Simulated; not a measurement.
Consider this model of liquid or glassy (it is in mid-quench) alumina (Al₄₀O₆₀). The frame is taken from the quench, at a set temperature of 2175 K (mean kinetic temperature of the ramp that ends there 2190 K), run with the CHGNet potential and a short-range wall. O atoms were pushed apart under 1.9 Å during the dynamics, to hinder bonds among them. The volume is set by the preparation, not predicted. It is a model cell: composition and starting density were chosen by hand, and all elements were melted together. The stretch lasted under a few ps.

```xyz
100
Lattice="10.3558 0.0000 0.0000 0.0000 10.3558 0.0000 0.0000 0.0000 10.3558" Properties=species:S:1:pos:R:3 pbc="T T T"
Al     5.3764     1.7483     6.2249
Al     7.0117     7.0188     4.3619
Al     8.6971     9.3198     9.0254
Al     9.7424     6.3322     5.5761
Al     9.9400     8.8666     1.1090
Al     2.6046     5.4218     4.5338
Al     5.2151     9.6149     3.9837
Al    10.0776     3.6251     9.6248
Al     6.6705     1.5144     2.4697
Al     7.1413     8.8941     1.6753
Al     3.7375     5.5255     7.5562
Al     9.2349     1.9551     1.0311
Al     7.1601     2.6437     8.7904
Al     1.2217     7.6196     8.5574
Al     9.3751     2.9117     4.1972
Al     2.4049     0.7132     0.7849
Al     8.0719     4.3018     6.9069
Al     3.2317     8.3310     0.1633
Al     4.6552     7.6210     6.3085
Al     4.5689     3.4450     3.5984
Al     4.4365     0.5284     9.1865
Al     6.2874     8.4742     8.7099
Al     2.7307     0.0936     6.9780
Al     1.1067     5.8409     0.8267
Al     1.2416     3.1022     3.0100
Al     9.7015     5.3246     2.4144
Al     0.4859     0.6326     8.7180
Al     8.5014     1.3192     6.7497
Al     4.2741     5.9469     1.8706
Al     2.2500     0.3466     3.8621
Al     5.7374     5.4888     9.0589
Al     1.7741     7.8141     6.1088
Al     2.9280     3.7056    10.1448
Al     2.2410     8.2305     2.8188
Al     7.8757     4.9391     0.3280
Al     9.0163     6.6451     8.5317
Al     9.1101     9.3564     4.2760
Al     1.7388     2.6733     6.0456
Al     7.2517     4.4187     3.7270
Al     5.0767     3.1087     0.5963
O      5.6188     7.9339     4.8171
O      6.6215     4.1612     8.1314
O      3.5593     9.5433     3.2348
O      8.7317     7.4610     4.8062
O      4.8470     9.3110     8.3270
O      3.4196     8.8752     6.1335
O      3.7795     6.1325     5.6620
O      3.3178     1.9778    10.2330
O      5.2433     5.0788     2.9663
O      3.7372     4.2707     1.1414
O      1.3718     4.1683     9.9639
O      5.8029     0.4517     5.2265
O      7.1556     8.9445    10.2486
O      1.9297     9.3863     8.1381
O      3.6120     9.9901     0.0295
O      2.7131     1.1986     5.4284
O      8.6094     2.8130     5.8079
O      2.4961     4.2089     6.3186
O      2.4284     6.9073     7.6950
O      0.1530     1.8463    10.2197
O      1.8984     9.3086     1.2884
O      9.8982     7.8577     9.4632
O      1.1393     4.9158     2.3346
O      8.9385     0.1320     5.2451
O      6.7526    10.1179     2.9509
O      7.9650     5.0985     2.0750
O      8.9725     5.6869     7.1748
O      2.8602     3.6617     3.9597
O      9.8660     5.3200     0.0649
O      0.0736     7.3099     1.7158
O      7.1296     7.5018     2.7151
O      6.7867     5.4087     5.1416
O     10.1915     9.8902    10.1845
O      5.0200     2.9558     5.1382
O      6.9355     1.7288     7.4654
O      8.2916     3.2115     0.0981
O      7.5352     2.6374     3.5663
O      9.3110     0.2108     7.9391
O      0.6070     2.6916     4.7511
O      1.1956     9.2812     3.9077
O      5.1202     2.3066     2.2220
O      7.7081     6.2758     9.7095
O      1.4264     1.3758     7.4193
O      4.1367     4.8258     8.8854
O      5.7583     1.7768     9.8348
O      8.0335     1.1187     1.5513
O      6.3112     4.2857     0.1782
O      0.1247     7.4079     7.0870
O      9.6423     4.9544     4.3720
O      8.8670     9.4149     2.4026
O      1.3064     6.2883     5.2839
O      9.9374     2.8679     2.3849
O      4.5767     6.9384     0.5366
O      3.0602     6.6328     2.9098
O      1.8935     7.0684    10.1658
O      9.1625     3.5864     8.2157
O      1.9183     1.4662     2.4914
O      7.7050     8.3976     7.7968
O      3.9649     1.2595     7.6544
O      5.2756     6.6930     7.6330
```

Level of theory: PBE, scalar-relativistic without spin-orbit coupling (plane waves to 420 eV, PAW). Sampling: the zone centre alone; Fermi-Dirac width 0.1 eV; no spin polarisation.

What static pressure (without the ions' kinetic part) does the frame have on this sampling and cutoff?

4.37 GPa

List the forces that the calculation returns.


| atom | Fx | Fy | Fz |
|---|---|---|---|
| Al1 | -0.90 | -1.64 | 1.61 |
| Al2 | 0.23 | 0.28 | -0.15 |
| Al3 | 1.08 | -1.42 | 0.31 |
| Al4 | 2.55 | -0.51 | 1.94 |
| Al5 | 1.93 | -1.85 | 1.84 |
| Al6 | 1.36 | -1.41 | 1.77 |
| Al7 | 2.02 | 0.36 | 2.25 |
| Al8 | 0.57 | 0.35 | 0.86 |
| Al9 | 1.46 | -1.23 | 1.53 |
| Al10 | 1.65 | 0.27 | 2.38 |
| Al11 | -6.13 | 2.91 | -9.52 |
| Al12 | 1.78 | 2.22 | -0.65 |
| Al13 | -0.54 | 2.04 | 6.00 |
| Al14 | -2.02 | 2.19 | 1.58 |
| Al15 | -2.67 | -0.06 | 0.50 |
| Al16 | -0.52 | -0.37 | 2.57 |
| Al17 | -1.20 | -2.25 | -0.17 |
| Al18 | -0.62 | -2.63 | -0.12 |
| Al19 | -0.90 | 0.09 | -2.66 |
| Al20 | -0.38 | 0.77 | -0.42 |
| Al21 | 2.42 | 2.12 | -1.54 |
| Al22 | -1.21 | -0.76 | 0.36 |
| Al23 | 1.44 | 1.32 | -1.12 |
| Al24 | -0.78 | 1.13 | -2.31 |
| Al25 | 2.87 | 0.59 | 0.72 |
| Al26 | -0.31 | 1.29 | 1.61 |
| Al27 | 0.25 | -0.75 | 0.69 |
| Al28 | 0.71 | -2.52 | -3.04 |
| Al29 | 0.80 | -1.70 | 0.07 |
| Al30 | 1.10 | 0.48 | 1.22 |
| Al31 | 2.95 | -0.71 | 1.09 |
| Al32 | 1.21 | -1.77 | 1.63 |
| Al33 | -0.37 | 0.29 | -3.20 |
| Al34 | -0.91 | 1.69 | 0.17 |
| Al35 | 1.56 | -1.07 | 2.07 |
| Al36 | -0.99 | 2.23 | 1.20 |
| Al37 | 0.87 | -7.43 | -6.68 |
| Al38 | 2.31 | -0.72 | 1.36 |
| Al39 | -1.93 | 0.72 | -1.39 |
| Al40 | 1.95 | -1.66 | 0.80 |
| O41 | -0.60 | 1.99 | 0.76 |
| O42 | 0.56 | 1.49 | -2.46 |
| O43 | 1.35 | 0.17 | 0.42 |
| O44 | -0.43 | 3.03 | -0.82 |
| O45 | 1.25 | -0.43 | 0.99 |
| O46 | -2.49 | 0.35 | -0.93 |
| O47 | 1.71 | 1.19 | 0.88 |
| O48 | -0.81 | 1.11 | 0.35 |
| O49 | 1.82 | -2.42 | 1.91 |
| O50 | 0.32 | 0.59 | 0.34 |
| O51 | 0.45 | 0.72 | -0.33 |
| O52 | -1.03 | -1.90 | -0.91 |
| O53 | 0.53 | 0.83 | -0.04 |
| O54 | -2.49 | -0.07 | 1.90 |
| O55 | 1.28 | 0.47 | 0.38 |
| O56 | -0.71 | -1.76 | -2.15 |
| O57 | -0.45 | 1.54 | 1.31 |
| O58 | -0.23 | -0.22 | 2.07 |
| O59 | 3.36 | -2.01 | -1.50 |
| O60 | 1.79 | 0.86 | -1.93 |
| O61 | -0.70 | -1.67 | 0.90 |
| O62 | -0.85 | -0.97 | -1.12 |
| O63 | -0.84 | -0.74 | 0.09 |
| O64 | -0.97 | 7.27 | 6.15 |
| O65 | -5.22 | -0.52 | 0.07 |
| O66 | 1.34 | -0.46 | 2.44 |
| O67 | -0.23 | 0.24 | -3.34 |
| O68 | -1.52 | 1.18 | -2.58 |
| O69 | -1.84 | -0.46 | 1.08 |
| O70 | 1.14 | -3.30 | 1.69 |
| O71 | -1.17 | -0.03 | -1.43 |
| O72 | 2.23 | -0.82 | -0.44 |
| O73 | -0.84 | 2.94 | -1.49 |
| O74 | 1.08 | 1.37 | 0.28 |
| O75 | -0.47 | -2.72 | -3.29 |
| O76 | 2.17 | -1.41 | -1.12 |
| O77 | 0.51 | 2.43 | 0.43 |
| O78 | -0.84 | 1.71 | -0.16 |
| O79 | 0.47 | -0.62 | -1.88 |
| O80 | -1.47 | -1.31 | 1.39 |
| O81 | 0.09 | 0.16 | 0.22 |
| O82 | -2.79 | 1.57 | -2.90 |
| O83 | -1.65 | 1.46 | 0.54 |
| O84 | -0.37 | -4.49 | 5.98 |
| O85 | 0.42 | 0.32 | -0.27 |
| O86 | -3.36 | -2.26 | -0.71 |
| O87 | -4.31 | 1.44 | -0.27 |
| O88 | 0.52 | 1.89 | -1.08 |
| O89 | -2.02 | -1.31 | -2.47 |
| O90 | 2.20 | -1.37 | -0.04 |
| O91 | -2.27 | 2.05 | -1.88 |
| O92 | 0.15 | 0.64 | 1.20 |
| O93 | -0.53 | 2.99 | -1.67 |
| O94 | -1.62 | 1.11 | 0.56 |
| O95 | 1.73 | 0.48 | 0.44 |
| O96 | -0.89 | -2.32 | -1.65 |
| O97 | 0.43 | -0.16 | -1.31 |
| O98 | 1.30 | -0.32 | 0.44 |
| O99 | 1.62 | 0.13 | -1.06 |
| O100 | 1.50 | -0.51 | 2.87 |
(forces in eV/Å)
